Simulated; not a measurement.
## Ta: response to strain

Consider Ta in the bcc (W type) structure (space group Im-3m, No. 229; a = 3.3061 Å; relaxed with 0.1 eV smearing). Axes: x, y, z lie along the cube axes.

Strains are applied to the cell and any free atomic positions relax.

All numbers come from r2SCAN, PAW, 500 eV (without spin-orbit coupling).

Candidates:
(a) uniaxial strain ε_zz = +2.50 %
(b) uniaxial strain ε_zz = +1.50 %
(c) uniaxial strain ε_zz = +3.00 %

Notes on the quantities. energy relative to the base: free energy F.

Task: Order them by energy relative to the base, highest first.

Result: (c) uniaxial strain ε_zz = +3.00 % (+13 meV/atom), (a) uniaxial strain ε_zz = +2.50 % (+9.2 meV/atom), (b) uniaxial strain ε_zz = +1.50 % (+3.4 meV/atom)

Whether these cells are dynamically stable was not tested. All final runs are without spin polarisation.
